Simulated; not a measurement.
Consider the energy of one form of ZrAl3 over another. The value is E(A) − E(B), in meV per atom.

A: ZrAl3 (I4/mmm), 8 atoms in the cell, k-point mesh 12×12×12 on the run's own vectors.
```
CELL_PARAMETERS angstrom
      0.00000    -4.01753     0.00000
      4.01753     0.00000     0.00000
     -2.00877     2.00877     8.65840
ATOMIC_POSITIONS crystal
  Zr 0.88121 0.88121 0.76242
  Zr 0.11879 0.11879 0.23758
  Al 0.00000 0.50000 0.00000
  Al 0.50000 0.00000 0.00000
  Al 0.75000 0.25000 0.50000
  Al 0.25000 0.75000 0.50000
  Al 0.62524 0.62524 0.25047
  Al 0.37476 0.37476 0.74953
```

B: ZrAl3 (Cu3Au type, Pm-3m), 4 atoms in the cell; this is a cell from a database of computed structures that this text hasn't matched to a measured one, k-point mesh 12×12×12 on the run's own vectors.
```yaml
crystal:
  lattice:
    - [4.10594, 0.00000, 0.00000]
    - [0.00000, 4.10594, 0.00000]
    - [0.00000, 0.00000, 4.10594]
  atoms:
    - { symbol: Zr, position: [0.00000, 0.00000, 0.00000] }
    - { symbol: Al, position: [0.00000, 0.50000, 0.50000] }
    - { symbol: Al, position: [0.50000, 0.00000, 0.50000] }
    - { symbol: Al, position: [0.50000, 0.50000, 0.00000] }
```

Plane-wave PAW calculations with the program, its default PAW set, cutoff 420 eV. The structures are at rest with PBE. Neutral cells; Fermi-Dirac smearing of at most 0.10 eV in the solids, energies taken to zero width. A dispersion term (D3(BJ), or D4 for r2SCAN) was computed beside these levels and is taken off wherever the name lacks it. Nuclei at rest; no vibrational terms. No structure search was made; lower ones may exist.

### Question
Predict the value from PBE.

### Answer
-27 meV/atom for A less B, so ZrAl3 (I4/mmm) (A) lies lower.
